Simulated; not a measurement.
DFT, PBE, plane waves, the program's default PAW files: fcc Cu, atoms displaced, 4 atoms. Basis and mesh were picked for this test and aren't claimed converged.

| Property | Value |
|---|---|
| cell | 3.62, 3.62, 3.62 Å; 90, 90, 90° |
| distance to the nearest atom | 2.51 to 2.53 Å |
| task | single point |
| k mesh | 10×10×10 |
| hamiltonian.xc | pbe |
| kind of files | paw |
| scf.occupations.method | fermi_dirac |
| scf.occupations.width | 0.1 eV |
| memory maximum (--max-ram) | 200GiB |
| basis.precision | auto (default) |
| basis.xc_grid | 2 (default) |
| scf.eigensolver.kind | auto (default) |
| scf.mixing.algorithm | auto (default) |
| scf.mixing.preconditioner | auto (default) |
| k-points after symmetry (base settings) | 504 |
| bands at the start (base settings) | 43 |
| electrons (base settings) | 76 |
| plane waves at Γ (base settings) | 925 |
| cutoff (eV) (base settings) | 420 |
| FFT grid (base settings) | 25×25×25 |
| symmetry operations (base settings) | 1 |

Hardware: Arm Neoverse V2, 96 cores on 1 socket, no SMT, 1 L3 cache group.

Times are wall-clock medians of two to five runs, from launch to exit, with nothing else on the machine. Unless noted, each process is bound to its own block of adjacent cores. The times hold for this build (release build for Arm (Neoverse V2), one process with threads). Scratch files lie in a memory file system.

First run (64 threads, output.forces = true, scf.lower_state_search = light (default), scf.convergence.dr2_threshold = 1e-07 (default), accuracy = medium (default)):

```
── phase timings ───────────────────────
phase                  total
diag                  1.125s
density               0.225s
complement_search     0.050s
forces                0.029s
potential             0.015s
mixing                0.012s
fermi                 0.010s
energy                0.004s
xc_out                0.002s
paw_out               0.001s
energy_assemble       0.001s
hubbard               0.000s
efg                   0.000s
work_function         0.000s
charged_cell          0.000s
Σ                     1.475s
```

Second run:

```
── phase timings ───────────────────────
phase                  total
diag                  6.691s
density               0.878s
published_bands       0.299s
rho_out_bands         0.120s
potential             0.056s
forces                0.046s
fermi                 0.045s
mixing                0.035s
energy                0.012s
xc_out                0.002s
paw_out               0.001s
energy_assemble       0.001s
hubbard               0.000s
efg                   0.000s
work_function         0.000s
charged_cell          0.000s
Σ                     8.185s
```

Question: Which of these changes turns the first timing block into the second?
(A) scf.convergence.dr2_threshold = 1e-11 eV
(B) accuracy = low
(C) scf.lower_state_search = full
(D) output.forces = false

Answer: C, scf.lower_state_search = full. The largest move is in band solves (diag): 1.1 s to 6.7 s. The lines published_bands and rho_out_bands appear only in the second run, and complement_search only in the first. The other changes gave 2.4 s (scf.convergence.dr2_threshold = 1e-11 eV), 1.7 s (output.forces = false), 1.8 s (accuracy = low), against 8.3 s here and 1.8 s at first.

Keys are those of the program.
